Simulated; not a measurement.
## Antifluorite Li2S: band gap by level of theory

No measured gap is used here.

```
level (code)                                value (eV)  cell (Å³/atom)
-----------------------------  -----------------------  --------------
LDA                           3.17 (indirect)           15.51
BLYP                          3.63 (indirect)           15.51
PBE                           3.39 (indirect)           15.51
PBE-D3(BJ)                                [?]           14.40
PBE-D4                                    [?]           14.97
r²SCAN                                    [?]           15.51
B3LYP (VWN-RPA form)          4.94 (indirect)           15.51
PBE0                          5.03 (indirect)           15.51
r²SCAN0                       5.31 (indirect)           15.51
Hartree–Fock                 10.45 (indirect)           15.51
G0W0@r²SCAN           5.48 ± 0.002 (indirect)           15.51
```

**Question.** Some entries are withheld; supply them.

**Answer.** 
- PBE-D3(BJ), value (eV): 3.34
- PBE-D4, value (eV): 3.37
- r²SCAN, value (eV): 3.88 (indirect)

Computed values are for a static lattice.  The ± on the G0W0 value covers its extrapolation alone; the gap itself can be off by far more. PBE-D3(BJ), PBE-D4: the gap is read on the run's 10×10×10 k mesh, which holds Γ and X, where PBE has its band edges. Values are at the measured cell; PBE-D3(BJ) at the level's own equilibrium cell; PBE-D4 at the level's own equilibrium cell. Cutoffs and k meshes differ between the levels. The program's density-functional and Hartree–Fock values are scalar-relativistic unless marked +SOC, with PAW data made under PBE.
